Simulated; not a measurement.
Hypothetical fluorite HfSi2: Hf → W

The reference is HfSi2 in the fluorite structure (space group Fm-3m, No. 225; a = 6.261 Å; a hypothetical phase, not in the database extracts checked).

It is then changed as follows: W takes the place of Hf on all its sites, then cell and atoms are relaxed.

Computed with PBE (PAW; 420 eV plane waves; no spin-orbit coupling), earlier PAW set. Γ-centred 14×14×14 mesh, Fermi–Dirac width 0.05 eV, for the changed cell.

| quantity | base | changed | shift |
|---|---|---|---|
| volume per atom | 20.45 Å³ | 17.04 Å³ | -3.41 Å³ |
| density | 6.35 g/cm³ | 7.80 g/cm³ | +1.45 g/cm³ |
| lattice parameter a | 6.261 Å | 5.891 Å | -0.370 Å |
| space group | Fm-3m (No. 225) | Fm-3m (No. 225) | – |
| shortest interatomic distance | 2.711 Å | 2.551 Å | -0.160 Å |
| band gap | zero | zero | – |

Final structure:

```
WSi2
1.0
    0.00000     2.94551     2.94551
    2.94551     0.00000     2.94551
    2.94551     2.94551     0.00000
W Si
1 2
Cartesian
  0.00000   0.00000   0.00000
  1.47275   1.47275   1.47275
  4.41826   4.41826   4.41826
```

No phonon test of stability was made. As relaxed here, WSi2 is a hypothetical phase, not in the database extracts checked. All final runs are without spin polarisation.
